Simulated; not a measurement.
Start of a relaxation of (Ga,In)(As,Sb) alloy cell Ga6In2As5Sb3 (zinc blende start), prepared with a machine-learned potential:

```yaml
crystal:
  lattice:
    - [-0.00288, 6.03882, 6.04188]
    - [6.04138, -0.00544, 6.04444]
    - [6.03594, 6.03594, 0.00000]
  atoms:
    - { symbol: Ga, position: [0.99092, 0.01985, 0.99302] }
    - { symbol: Ga, position: [0.99092, 0.01985, 0.49621] }
    - { symbol: In, position: [0.00420, 0.47851, 0.00864] }
    - { symbol: In, position: [0.98596, 0.48332, 0.51536] }
    - { symbol: Ga, position: [0.49826, 0.01704, 0.99235] }
    - { symbol: Ga, position: [0.50042, 0.00347, 0.49806] }
    - { symbol: Ga, position: [0.51463, 0.48474, 0.98940] }
    - { symbol: Ga, position: [0.51462, 0.48475, 0.51123] }
    - { symbol: As, position: [0.13244, 0.10228, 0.13264] }
    - { symbol: As, position: [0.13418, 0.10514, 0.63034] }
    - { symbol: Sb, position: [0.13635, 0.64166, 0.11324] }
    - { symbol: Sb, position: [0.13635, 0.64166, 0.60874] }
    - { symbol: As, position: [0.62449, 0.12331, 0.12734] }
    - { symbol: As, position: [0.62449, 0.12331, 0.62486] }
    - { symbol: Sb, position: [0.60417, 0.63508, 0.13037] }
    - { symbol: As, position: [0.60760, 0.63602, 0.62819] }
```

Computed with PBE (plane waves to 420 eV, PAW). No spin–orbit coupling. Its k-point mesh 4×4×4, Fermi–Dirac width 0.01 eV.

Held fixed: nothing of the cell; free forces relaxed under 0.03 eV/Å.

What does it relax into, and how much energy is released?

The energy falls by 0.114 eV, and the end has space group Cm, which the start had and the run cannot lower.

```yaml
crystal:
  lattice:
    - [-0.01884, 6.03717, 6.06828]
    - [6.03696, -0.01862, 6.06806]
    - [6.01833, 6.01833, 0.00000]
  atoms:
    - { symbol: Ga, position: [0.99468, 0.01389, 0.99452] }
    - { symbol: Ga, position: [0.99468, 0.01389, 0.49691] }
    - { symbol: In, position: [0.00471, 0.48052, 0.00739] }
    - { symbol: In, position: [0.98821, 0.48974, 0.51102] }
    - { symbol: Ga, position: [0.49738, 0.01347, 0.99458] }
    - { symbol: Ga, position: [0.49802, 0.00341, 0.49929] }
    - { symbol: Ga, position: [0.50943, 0.49016, 0.99092] }
    - { symbol: Ga, position: [0.50943, 0.49016, 0.50949] }
    - { symbol: As, position: [0.13160, 0.10732, 0.13054] }
    - { symbol: As, position: [0.12908, 0.11219, 0.62936] }
    - { symbol: Sb, position: [0.13450, 0.63560, 0.11511] }
    - { symbol: Sb, position: [0.13450, 0.63560, 0.61480] }
    - { symbol: As, position: [0.62546, 0.12654, 0.12297] }
    - { symbol: As, position: [0.62546, 0.12654, 0.62502] }
    - { symbol: Sb, position: [0.61238, 0.63027, 0.12868] }
    - { symbol: As, position: [0.61049, 0.63071, 0.62940] }
```
